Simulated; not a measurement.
GaSb (F-43m) under hydrostatic pressure (compression positive): band gap by r2SCAN with spin-orbit coupling, rigid bands (plane waves, PAW). The unloaded cell, whose axes the loads refer to:

```cif
data_Ga4Sb4
_chemical_formula_sum 'Ga4 Sb4'
_space_group_name_H-M_alt 'F-43m'
_space_group_IT_number 216
_space_group_name_Hall 'F -4 2 3'
_cell_length_a 6.11170
_cell_length_b 6.11170
_cell_length_c 6.11170
_cell_angle_alpha 90.000
_cell_angle_beta 90.000
_cell_angle_gamma 90.000
loop_
_atom_site_label
_atom_site_type_symbol
_atom_site_symmetry_multiplicity
_atom_site_Wyckoff_symbol
_atom_site_fract_x
_atom_site_fract_y
_atom_site_fract_z
_atom_site_occupancy
Ga1 Ga 4 a 0.00000 0.00000 0.00000 1
Sb1 Sb 4 d 0.75000 0.75000 0.75000 1
```
(The calculation used a cell of 2 atoms; values per cell refer to that cell.)

| hydrostatic pressure (compression positive) (GPa) | volume per atom (Å³) | band gap (eV) |
|---|---|---|
| 0 | 28.54 | 0.28 |
| 0.9 | 28.05 | 0.41 |
| 1.8 | 27.61 | ? |
| 3.6 | 26.84 | 0.63 |
| 5.4 | 26.19 | 0.69 |

Q: Fit a straight line to band gap against the load over the rows given, and predict the row at 1.8 GPa.

A: The means are x̄ = 2.475 GPa and ȳ = 0.5025; Σ(x − x̄)(y − ȳ) = 1.388 and Σ(x − x̄)² = 18.43, so the slope is 75.3 meV per GPa, and the rows given lie within 43 meV of the line. At 1.8 GPa the line gives 0.45 eV; the calculation gives 0.53 eV, 15 % from it, so the trend bends or changes character over this range.

Q: With all rows, what mean slope dE_g/d ln V follows, and is it the deformation potential of one band edge?

A: A line through E_g against ln V has the slope -4.7 eV, so the gap opens under compression. This is only an average over the range, not the deformation potential of one valley: the conduction-band minimum passes from the light Γ valley to heavier valleys between 1.8 and 3.6 GPa, and the gap then rises more slowly.

 Stresses and pressures are the targets of the relaxation. Gaps are resolved to about 0.01 eV. The structure type is held at every load. Geometry: cell and atoms relaxed with PBEsol.
